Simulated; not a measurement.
Start of a relaxation of Ir-slab on ZrB2(0001), Zr-ended-slab (a run towards one local minimum of the spacing) (layers strained to one cell):

```yaml
crystal:
  lattice:
    - [5.43177, 0.00000, 0.00000]
    - [-2.71589, 4.70405, 0.00000]
    - [0.00000, 0.00000, 34.53500]
  atoms:
    - { symbol: Zr, position: [0.00000, 0.00000, 0.26061] }
    - { symbol: Zr, position: [0.33333, 0.66667, 0.26061] }
    - { symbol: Zr, position: [0.66667, 0.33333, 0.26061] }
    - { symbol: Zr, position: [0.00000, 0.00000, 0.36253] }
    - { symbol: Zr, position: [0.33333, 0.66667, 0.36253] }
    - { symbol: Zr, position: [0.66667, 0.33333, 0.36253] }
    - { symbol: Zr, position: [0.00000, 0.00000, 0.46446] }
    - { symbol: Zr, position: [0.33333, 0.66667, 0.46446] }
    - { symbol: Zr, position: [0.66667, 0.33333, 0.46446] }
    - { symbol: B, position: [0.33333, 0.33333, 0.31157] }
    - { symbol: B, position: [0.66667, 0.00000, 0.31157] }
    - { symbol: B, position: [0.00000, 0.66667, 0.31157] }
    - { symbol: B, position: [0.33333, 0.00000, 0.31157] }
    - { symbol: B, position: [0.66667, 0.66667, 0.31157] }
    - { symbol: B, position: [0.00000, 0.33333, 0.31157] }
    - { symbol: B, position: [0.33333, 0.33333, 0.41349] }
    - { symbol: B, position: [0.66667, 0.00000, 0.41349] }
    - { symbol: B, position: [0.00000, 0.66667, 0.41349] }
    - { symbol: B, position: [0.33333, 0.00000, 0.41349] }
    - { symbol: B, position: [0.66667, 0.66667, 0.41349] }
    - { symbol: B, position: [0.00000, 0.33333, 0.41349] }
    - { symbol: Ir, position: [0.00000, 0.00000, 0.54681] }
    - { symbol: Ir, position: [0.00000, 0.50000, 0.54681] }
    - { symbol: Ir, position: [0.50000, 0.00000, 0.54681] }
    - { symbol: Ir, position: [0.50000, 0.50000, 0.54681] }
    - { symbol: Ir, position: [0.16667, 0.33333, 0.61100] }
    - { symbol: Ir, position: [0.16667, 0.83333, 0.61100] }
    - { symbol: Ir, position: [0.66667, 0.33333, 0.61100] }
    - { symbol: Ir, position: [0.66667, 0.83333, 0.61100] }
    - { symbol: Ir, position: [0.33333, 0.16667, 0.67520] }
    - { symbol: Ir, position: [0.33333, 0.66667, 0.67520] }
    - { symbol: Ir, position: [0.83333, 0.16667, 0.67520] }
    - { symbol: Ir, position: [0.83333, 0.66667, 0.67520] }
    - { symbol: Ir, position: [0.00000, 0.00000, 0.73940] }
    - { symbol: Ir, position: [0.00000, 0.50000, 0.73940] }
    - { symbol: Ir, position: [0.50000, 0.00000, 0.73940] }
    - { symbol: Ir, position: [0.50000, 0.50000, 0.73940] }
```

Calculation: PBE+D3(BJ) (plane waves to 420 eV, PAW). No spin–orbit coupling. Its k-point mesh 7×7×1, Fermi–Dirac width 0.05 eV. A dipole correction is on.

Held fixed: the whole cell; x and y of atoms 30, 31, 32, 33, 34, 35, 36, 37 are held; free forces relaxed under 0.02 eV/Å.

Question: What does it relax into, and how much energy is released?

Answer: The energy falls by 1.669 eV, and the end has space group P3m1, which the start had and the run cannot lower; the largest move of an atom within the cell is 0.332 Å (Ir24).

```yaml
crystal:
  lattice:
    - [5.43177, 0.00000, 0.00000]
    - [-2.71589, 4.70405, 0.00000]
    - [0.00000, 0.00000, 34.53500]
  atoms:
    - { symbol: Zr, position: [0.00000, 0.00000, 0.26764] }
    - { symbol: Zr, position: [0.33333, 0.66667, 0.26764] }
    - { symbol: Zr, position: [0.66667, 0.33333, 0.26761] }
    - { symbol: Zr, position: [0.00000, 0.00000, 0.36779] }
    - { symbol: Zr, position: [0.33333, 0.66667, 0.36791] }
    - { symbol: Zr, position: [0.66667, 0.33333, 0.36792] }
    - { symbol: Zr, position: [0.00000, 0.00000, 0.46966] }
    - { symbol: Zr, position: [0.33333, 0.66667, 0.46860] }
    - { symbol: Zr, position: [0.66667, 0.33333, 0.46898] }
    - { symbol: B, position: [0.33331, 0.33332, 0.31675] }
    - { symbol: B, position: [0.66668, 0.99998, 0.31675] }
    - { symbol: B, position: [0.00002, 0.66669, 0.31675] }
    - { symbol: B, position: [0.33331, 0.99998, 0.31675] }
    - { symbol: B, position: [0.66668, 0.66669, 0.31675] }
    - { symbol: B, position: [0.00002, 0.33332, 0.31675] }
    - { symbol: B, position: [0.33289, 0.33271, 0.41907] }
    - { symbol: B, position: [0.66729, 0.00018, 0.41907] }
    - { symbol: B, position: [0.99982, 0.66711, 0.41907] }
    - { symbol: B, position: [0.33289, 0.00018, 0.41907] }
    - { symbol: B, position: [0.66729, 0.66711, 0.41907] }
    - { symbol: B, position: [0.99982, 0.33271, 0.41907] }
    - { symbol: Ir, position: [0.00000, 0.00000, 0.54398] }
    - { symbol: Ir, position: [0.00296, 0.50148, 0.53719] }
    - { symbol: Ir, position: [0.49852, 0.99704, 0.53719] }
    - { symbol: Ir, position: [0.49852, 0.50148, 0.53719] }
    - { symbol: Ir, position: [0.16819, 0.33637, 0.60482] }
    - { symbol: Ir, position: [0.16819, 0.83181, 0.60482] }
    - { symbol: Ir, position: [0.66667, 0.33333, 0.60433] }
    - { symbol: Ir, position: [0.66363, 0.83181, 0.60482] }
    - { symbol: Ir, position: [0.33333, 0.16667, 0.66821] }
    - { symbol: Ir, position: [0.33333, 0.66667, 0.66882] }
    - { symbol: Ir, position: [0.83333, 0.16667, 0.66821] }
    - { symbol: Ir, position: [0.83333, 0.66667, 0.66821] }
    - { symbol: Ir, position: [0.00000, 0.00000, 0.73131] }
    - { symbol: Ir, position: [0.00000, 0.50000, 0.73167] }
    - { symbol: Ir, position: [0.50000, 0.00000, 0.73167] }
    - { symbol: Ir, position: [0.50000, 0.50000, 0.73167] }
```
